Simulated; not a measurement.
**Worked sum: formation energy of ReC (P-6m2) from the elements**

This concerns the formation energy of ReC (P-6m2) from the elements. Reaction: C (graphite) + Re (hcp) → ReC (P-6m2). Negative: the products are lower in energy. The value is per atom of the solid.

ReC (P-6m2), 2 atoms in the cell; this is a structure built by hand that this text hasn't matched to a measured one; spin state with PBE: run without spin. Conventional cell: a = b = 2.862 Å, c = 2.801 Å, α = β = 90.00°, γ = 120.00°.

The program with PAW potentials; structures come from PBE+D3(BJ) relaxations, nuclei static, no net charge. The program runs with its PAW set soft_1. Other levels take these structures. The lattices are those relaxed with PBE+D3(BJ), so at other levels the solids can be strained, which adds to the spread. The runs are scalar-relativistic, without spin-orbit coupling.

Total energies of the cells in eV, at zero smearing width. They compare only within one column; the weights balance every element.

```tsv
cell	atoms	weight	PBE+D3(BJ)	PBEsol
ReC (P-6m2)	2	+4	-11120.66872	-10984.81033
C (graphite)	4	−1	-1004.33948	-986.75990
Re (hcp)	2	−2	-21739.90146	-21476.75216
```

PBE+D3(BJ): 4 × (-11120.66872) − (-1004.33948) − 2 × (-21739.90146) = 1.468 eV; dividing by 8 atoms gives 0.18 eV/atom.

PBEsol: 4 × (-10984.81033) − (-986.75990) − 2 × (-21476.75216) = 1.023 eV; dividing by 8 atoms gives 0.13 eV/atom.

What follows from the PBE+D3(BJ) value: A formula unit of ReC has 2 atoms, so it forms with 0.1834 × 2 = 0.367 eV, or 35.4 kJ/mol at 96.485 kJ/mol per eV.
